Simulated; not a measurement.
The parent structure is WSi₂ (space group I4/mmm, No. 139; a = 3.229 Å, c = 7.870 Å; relaxed with 0.1 eV smearing). Axes: x, y, z lie along a, b, c of the conventional cell.

(Cell as relaxed with PBE.)

Levels (PAW, earlier PAW set): PBE (420 eV, scalar-relativistic without spin-orbit coupling); r2SCAN (500 eV, scalar-relativistic without spin-orbit coupling).

Each level relaxes its own structure.

```json
[
 {"base": "volume per atom", "PBE": "13.68 Å³", "r2SCAN": "13.42 Å³"},
 {"base": "lattice parameter a", "PBE": "3.229 Å", "r2SCAN": "3.212 Å"},
 {"base": "band gap", "PBE": "zero", "r2SCAN": "zero"}
]
```

Modification: the cell is stretched by 2.78 % along x with no lateral relaxation; the atoms relax in the strained cell.

```csv
quantity,PBE,r2SCAN
energy relative to the base (free energy F),+13 meV/atom,___
shortest interatomic distance,2.598 Å,___
"stress (xx, yy, zz, yz, xz, xy; compression positive)","(-10.6, -3.0, -2.4, 0.0, 0.0, 0.0) GPa",___
```

Predict the r2SCAN column.


- energy relative to the base (free energy F), r2SCAN: +14 meV/atom
- shortest interatomic distance, r2SCAN: 2.572 Å
- stress (xx, yy, zz, yz, xz, xy; compression positive), r2SCAN: (-11.5, -3.1, -2.5, 0.0, 0.0, 0.0) GPa

PBE's energy relative to the base lies 0.8 meV/atom below r2SCAN's; PBE's shortest interatomic distance lies 0.0265 Å above r2SCAN's (1.0 %). Neither level is exact; r2SCAN is the comparison here, not a measurement.

Whether these cells are dynamically stable was not tested. The final runs are not spin-polarised.
